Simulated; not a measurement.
Point defect Al vacancy + Pt on the Al site in fcc Al

The numbers are results of PBE, PAW (plane waves to 420 eV), not measurements. Set-up: 108-site cell; 4×4×4 shifted k-points; start: the Al site; Al 2.86 Å away; no spin–orbit coupling; energies good to tenths of an eV; the relaxation kept the symmetry of the starting site; relaxed from one start, so a lower configuration may exist.

Neighbours after relaxation, in Å: of the emptied site: Al 2.71, Al 2.71, Al 2.71, Al 2.71, Al 2.79, Al 2.79, Al 2.79, Al 2.79 (the shell may go on); of the Pt atom: Al 2.73, Al 2.77, Al 2.77, Al 2.77, Al 2.77, Al 2.78, Al 2.78, Al 2.78 (the shell may go on).

Formation energies E_f are those of the neutral cell. Chemical conditions: impurity bounded by its compound with the host (Δμ(Al) = 0.00 eV, Δμ(Pt) = -2.64 eV, bounded by Al2Pt (Fm-3m); only phases computed here count, gases as isolated molecules at 0 K). Reference phases: Al: fcc Al, Pt: fcc Pt.

The name describes the start; the neighbours show where the atoms ended.

| charge | moment (μB) | point group | largest move off a lattice site (Å) | E_f, impurity bounded by its compound with the host (eV) |
|---|---|---|---|---|
| 0 | not spin-polarised | C2v | 0.17 | 1.09 |

Point groups are those of the whole cell at tolerances of 0.03 and 0.1 Å ("near" where only the looser one holds); none is given for unsettled states.

All states together cost roughly 50 core-minutes.
